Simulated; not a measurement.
**ZnS: response to strain**

Consider ZnS in the zinc blende structure (space group F-43m, No. 216).

```
ZnS
1.0
    0.00000     2.69456     2.69456
    2.69456     0.00000     2.69456
    2.69456     2.69456     0.00000
S Zn
1 1
Direct
  0.75000   0.75000   0.75000
  0.00000   0.00000   0.00000
```

Cartesian axes are those of the cell as printed.

Strains are applied to the cell and any free atomic positions relax; under biaxial strain the out-of-plane vector relaxes too; under stress the whole cell relaxes.

Levels (PAW): r2SCAN (500 eV, no spin-orbit coupling); HSE06 (420 eV, without spin-orbit coupling).

Band gaps by level, all at the geometries relaxed with r2SCAN:

```json
[
 {"case": "base", "r2SCAN": "2.70 eV", "HSE06": "3.37 eV"},
 {"case": "biaxial strain −1.25 %, plane normal [001], relaxed out of plane", "r2SCAN": "2.71 eV", "HSE06": "?"},
 {"case": "isotropic strain +1.88 %", "r2SCAN": "2.45 eV", "HSE06": "?"},
 {"case": "uniaxial strain ε_xx = −0.38 %", "r2SCAN": "2.71 eV", "HSE06": "3.38 eV"},
 {"case": "uniaxial strain ε_yy = +0.56 %", "r2SCAN": "2.67 eV", "HSE06": "3.34 eV"},
 {"case": "uniaxial stress, 1 GPa compression along z", "r2SCAN": "2.67 eV", "HSE06": "3.34 eV"}
]
```

Q: Complete the table.

A: 
- biaxial strain −1.25 %, plane normal [001], relaxed out of plane, HSE06: 3.39 eV
- isotropic strain +1.88 %, HSE06: 3.11 eV

Single points use the geometry relaxed with r2SCAN. Stability under load was not tested beyond the relaxation.
